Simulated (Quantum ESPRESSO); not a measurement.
Input and output of a self-consistent single point for RbAlF4 (P4/mmm, 6 atoms in the cell) (Quantum ESPRESSO).

Method: PBEsol, GBRV 1.5 ultrasoft (PBESOL) pseudopotentials (plane waves; Quantum ESPRESSO).

```
CELL_PARAMETERS angstrom
      3.65860     0.00000     0.00000
      0.00000     3.65860     0.00000
      0.00000     0.00000     6.30610
ATOMIC_POSITIONS crystal
  Rb 0.50000 0.50000 0.50000
  Al 0.00000 0.00000 0.00000
  F  0.50000 0.00000 0.00000
  F  0.00000 0.50000 0.00000
  F  0.00000 0.00000 0.27700
  F  0.00000 0.00000 0.72300
```

Reference input (self-consistent single point, DFT, PBEsol, plane waves, GBRV 1.5 ultrasoft (PBESOL) pseudopotentials): ecutwfc = 40 Ry; ecutrho = 200 Ry; occupations = smearing; smearing = marzari-vanderbilt; degauss = 0.0073499 Ry; potentials = {Rb: rb_pbesol_v1.uspp.F.UPF, Al: al_pbesol_v1.uspp.F.UPF, F: f_pbesol_v1.4.uspp.F.UPF}; K_POINTS = automatic 9 9 5 0 0 0; conv_thr = 1e-10 Ry. This run's input differs from it in these lines:

```diff
@@ -33,3 +33,3 @@
 K_POINTS automatic
-9 9 5  0 0 0
+18 18 10  0 0 0
 CELL_PARAMETERS alat
```

Output (repeated stretches shortened):

```
     Self-consistent Calculation

     iteration #  1     ecut=    40.00 Ry     beta= 0.70

     Threshold (ethr) on eigenvalues was too large:
     Diagonalizing with lowered threshold

     negative rho (up, down):  6.560E-02 0.000E+00

     total energy              =    -254.55354535 Ry
     estimated scf accuracy    <       0.32350808 Ry

     iteration #  2     ecut=    40.00 Ry     beta= 0.70

     negative rho (up, down):  6.622E-02 0.000E+00

     total energy              =    -254.63582749 Ry
     estimated scf accuracy    <       0.23244151 Ry

     iteration #  3     ecut=    40.00 Ry     beta= 0.70

     negative rho (up, down):  6.660E-02 0.000E+00

     total energy              =    -254.68108457 Ry
     estimated scf accuracy    <       0.00337171 Ry

   [... 5 blocks of this kind left out ...]

     iteration #  9     ecut=    40.00 Ry     beta= 0.70

     negative rho (up, down):  6.650E-02 0.000E+00

     total energy              =    -254.68209812 Ry
     estimated scf accuracy    <          1.2E-09 Ry

     iteration # 10     ecut=    40.00 Ry     beta= 0.70

     negative rho (up, down):  6.650E-02 0.000E+00
     End of self-consistent calculation

     Number of k-points >= 100: set verbosity='high' to print the bands.

     the Fermi energy is     5.6555 ev

!    total energy              =    -254.68209812 Ry
     estimated scf accuracy    <          1.9E-11 Ry
     smearing contrib. (-TS)   =       0.00000000 Ry
     internal energy E=F+TS    =    -254.68209812 Ry

     convergence has been achieved in  10 iterations

     negative rho (up, down):  6.650E-02 0.000E+00

     Forces acting on atoms (cartesian axes, Ry/au):

     atom    1 type  1   force =     0.00000000    0.00000000    0.00000000
     atom    2 type  2   force =     0.00000000    0.00000000    0.00000000
     atom    3 type  3   force =     0.00000000    0.00000000    0.00000000
     atom    4 type  3   force =     0.00000000    0.00000000    0.00000000
   [... lines left out ...]
     Total force =     0.035067     Total SCF correction =     0.000008
   [... lines left out ...]

     negative rho (up, down):  6.650E-02 0.000E+00
          total   stress  (Ry/bohr**3)                   (kbar)     P=       13.60
   0.00004449   0.00000000   0.00000000            6.55        0.00        0.00
   0.00000000   0.00004449   0.00000000            0.00        6.55        0.00
   0.00000000   0.00000000   0.00018833            0.00        0.00       27.70

   JOB DONE.
```

The run converged in 10 iterations. Against the reference run the free energy hardly moves (within 1 meV/atom), the pressure stays at 1.36 GPa, the largest force stays at 0.638 eV/Å and the gap on the mesh goes from 7.000 to 6.986 eV.

The starting cell comes from a database of published, mostly measured structures (it also holds non-ambient and calculated ones), without a prior relaxation at this level.

Cost on one core of a shared machine: roughly 7 min.
